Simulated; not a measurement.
**How far PBE and r2SCAN part for Sn, Sn → Ti**

The reference is Sn (space group I4_1/amd, No. 141; a = 5.947 Å, c = 3.212 Å).

(Cell as relaxed with PBE.)

Levels (PAW): PBE (420 eV, scalar-relativistic without spin-orbit coupling); r2SCAN (500 eV, without spin-orbit coupling).

Each level relaxes its own structure.

```
base                      PBE    r2SCAN
-------------------  --------  --------
volume per atom      28.40 Å³  27.58 Å³
lattice parameter a   5.947 Å   5.886 Å
band gap                 zero      zero
```

One thing is altered: full substitution Sn → Ti, then cell and atoms are relaxed.

| quantity | PBE | r2SCAN |
|---|---|---|
| volume per atom | 17.46 Å³ | (withheld) |
| c/a ratio | 0.563 | (withheld) |

**Question.** What does r2SCAN give?

**Answer.** 
- volume per atom, r2SCAN: 17.17 Å³
- c/a ratio, r2SCAN: 0.566

PBE's volume per atom lies 0.29 Å³ above r2SCAN's (1.7 %); PBE's c/a ratio lies 0.003 below r2SCAN's. Neither level is exact; r2SCAN is the comparison here, not a measurement.

No phonon test of stability was made. As relaxed here, Ti is a hypothetical phase, not in the database extracts checked. All final runs are without spin polarisation.
